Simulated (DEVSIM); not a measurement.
System: illuminated CdTe p-on-n cell, one wavelength, at 300 K.

| layer (left to right) | material | thickness (μm) | Nd (cm⁻³) | Na (cm⁻³) | τn (s) | τp (s) | absorption coefficient (cm⁻¹) |
|---|---|---|---|---|---|---|---|
| 1 | CdTe | 0.310 | - | 7.2e17 | 1.6e-11 | 3.6e-10 | 57000 |
| 2 | CdTe | 4.40 | 3.1e15 | - | 1.3e-9 | 1.3e-9 | 57000 |

Left contact: ohmic, minority electron recombination velocity 100 cm/s. Right contact: ohmic, minority hole recombination velocity 5e6 cm/s. Voltage is applied to the left contact. Recombination: SRH at mid-gap, radiative, Auger. Light enters at the left, 2.2e16 photons cm⁻² s⁻¹, one pass, no reflection. Mobility is constant in doping.

This is a model device: material constants are rounded textbook-type values typed into the input, and sizes, dopings and lifetimes were drawn at random. Values at 300 K.

```tsv
parameter	CdTe
gap (eV)	1.5
affinity (eV)	4.28
permittivity	10.2
Nc (cm⁻³)	8e17
Nv (cm⁻³)	1.8e19
μn (cm²/Vs)	1000
μp (cm²/Vs)	80
B (cm³/s)	1e-10
Cn (cm⁶/s)	1e-30
Cp (cm⁶/s)	1e-30
```

Model (solved in DEVSIM): 1D drift-diffusion, Boltzmann statistics, complete ionisation; no tunnelling, impact ionisation, image-force lowering or self-heating.

The minority lifetime in layer 2 was swept, all else fixed.

```csv
minority lifetime in layer 2 (s),dark forward voltage at 1 A/cm² (V),short-circuit current (mA/cm²),largest power (mW/cm²),dark forward voltage at 100 A/cm² (V)
3.9e-11,?,?,1.12,1.262
1.3e-10,1.006,2.12,1.19,1.263
3.9e-10,1.022,2.13,1.26,1.263
1.3e-9,1.041,2.14,1.33,1.260
3.9e-9,1.057,2.14,1.39,1.252
1.3e-8,1.072,2.14,1.45,1.246
3.9e-8,1.082,2.14,1.51,1.244
```

Q: Fill in the missing entries.

A: 
- 3.9e-11, dark forward voltage at 1 A/cm² (V): 0.990
- 3.9e-11, short-circuit current (mA/cm²): 2.11
